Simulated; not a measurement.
A periodic model of molten Sn₁₂Sb₁₂Se₃₆: The frame is taken from the liquid, at a set temperature of 1300 K (mean kinetic temperature of the stretch 1254 K), run with the CHGNet potential and a short-range wall. The volume is set by the preparation, not predicted. It is a model cell: composition and starting density were chosen by hand, and all elements were melted together. Levels lie close to the Fermi energy in this frame, and no moments were tried. The stretch lasted under a few ps.

```
SnSbSe3
1.0
   12.16422     0.00000     0.00000
    0.00000    12.16422     0.00000
    0.00000     0.00000    12.16422
Sn Sb Se
12 12 36
Direct
  0.11941   0.66583   0.59245
  0.34415   0.93188   0.98140
  0.63109   0.65224   0.76680
  0.78176   0.61240   0.04578
  0.45487   0.78430   0.47700
  0.91325   0.40122   0.16046
  0.11314   0.91664   0.07204
  0.68276   0.24021   0.08738
  0.55810   0.39833   0.93548
  0.22152   0.95443   0.53098
  0.85106   0.35721   0.70336
  0.31620   0.16396   0.24913
  0.85933   0.80698   0.34921
  0.56510   0.99773   0.70834
  0.58940   0.53853   0.48600
  0.74087   0.01170   0.93999
  0.97693   0.76906   0.89278
  0.35541   0.69035   0.79614
  0.21274   0.12650   0.84780
  0.48927   0.77466   0.22348
  0.92400   0.10461   0.58983
  0.96977   0.34604   0.44424
  0.22656   0.52819   0.02254
  0.59484   0.18950   0.34096
  0.79650   0.25798   0.32486
  0.81150   0.38375   0.95455
  0.68050   0.75200   0.52166
  0.83075   0.15933   0.79970
  0.52555   0.83576   0.87123
  0.11694   0.18718   0.61376
  0.33045   0.31074   0.40333
  0.19325   0.48202   0.66695
  0.22058   0.30439   0.95910
  0.25851   0.73452   0.44988
  0.01683   0.86166   0.49987
  0.63139   0.59854   0.20982
  0.00904   0.09174   0.96649
  0.23464   0.74595   0.12569
  0.57659   0.03708   0.07833
  0.67483   0.14417   0.58788
  0.43279   0.13373   0.83920
  0.73083   0.96716   0.31269
  0.10906   0.10643   0.22429
  0.47607   0.30122   0.12094
  0.87933   0.97793   0.18553
  0.78979   0.84747   0.75998
  0.87958   0.57839   0.58143
  0.44748   0.12025   0.51026
  0.43286   0.57030   0.62782
  0.82163   0.54215   0.39508
  0.41802   0.59559   0.32375
  0.50169   0.59633   0.95632
  0.37253   0.95682   0.32894
  0.99467   0.95522   0.77476
  0.58355   0.42372   0.70671
  0.09901   0.47906   0.19387
  0.05766   0.57408   0.85898
  0.15815   0.46965   0.46610
  0.95011   0.68346   0.13794
  0.23971   0.89176   0.74201
```

All values below come from PBE-D3(BJ), scalar-relativistic without spin-orbit coupling, PAW (unnamed code default set, large-core Se) (plane waves to 420 eV). Sampling: one k-point at (1/4, 1/4, 1/4); Fermi-Dirac width 0.1 eV; no spin polarisation. One k-point is coarse where levels lie close to the Fermi energy, as here: forces can move by some tenths of an eV/Å on a denser mesh.

Problem. What static pressure (without the ions' kinetic part) does the frame have on this sampling and cutoff?

Solution. -0.03 GPa

Problem. List the forces that the calculation returns.

Solution. 
```csv
atom,Fx,Fy,Fz
Sn1,-1.48,0.39,0.76
Sn2,0.94,0.38,-0.22
Sn3,0.62,-0.25,-0.12
Sn4,-1.10,0.13,-0.87
Sn5,1.70,0.69,0.45
Sn6,-0.90,-0.37,0.13
Sn7,-0.85,0.80,0.40
Sn8,0.37,-0.92,0.54
Sn9,-0.15,-0.84,-0.95
Sn10,0.01,0.69,-0.61
Sn11,-0.54,0.75,-0.14
Sn12,-0.08,-0.04,-0.33
Sb13,0.60,-0.91,0.05
Sb14,-0.54,0.30,0.40
Sb15,1.12,0.30,-0.82
Sb16,-0.29,-0.83,0.00
Sb17,-0.40,-0.30,0.75
Sb18,-0.24,0.67,0.47
Sb19,-0.04,0.33,-0.57
Sb20,0.03,0.02,-0.56
Sb21,-0.08,-0.55,0.08
Sb22,-0.16,0.10,0.34
Sb23,-0.68,0.25,-0.10
Sb24,-0.52,-0.48,0.62
Se25,-0.25,-0.15,-0.35
Se26,0.23,0.69,-0.09
Se27,-0.28,-0.83,0.12
Se28,0.07,0.25,-0.56
Se29,-0.72,-0.08,-0.09
Se30,0.28,0.00,-0.02
Se31,0.31,-0.24,0.42
Se32,-0.10,-1.05,-0.10
Se33,0.07,0.34,0.22
Se34,-1.45,0.24,-0.89
Se35,-0.94,0.61,-0.09
Se36,0.45,-0.20,-0.07
Se37,-0.16,-0.21,-0.22
Se38,0.95,-0.68,-0.07
Se39,-0.39,-0.56,0.10
Se40,-0.19,0.54,-0.24
Se41,0.53,-0.22,-0.39
Se42,-0.94,0.43,0.05
Se43,-0.07,-0.40,-0.51
Se44,-0.44,0.08,0.54
Se45,0.05,0.28,-0.29
Se46,0.45,0.19,0.33
Se47,0.24,0.24,0.11
Se48,0.57,0.31,0.25
Se49,-0.72,0.68,0.33
Se50,0.58,-0.34,0.20
Se51,0.05,-0.17,0.21
Se52,-0.37,0.49,0.18
Se53,0.02,0.24,-0.27
Se54,-0.27,0.08,-0.26
Se55,1.26,-0.72,-0.07
Se56,2.09,0.23,0.13
Se57,0.49,-0.02,0.41
Se58,0.41,-0.24,0.22
Se59,0.56,0.58,0.34
Se60,0.30,-0.68,0.71
```
(forces in eV/Å)
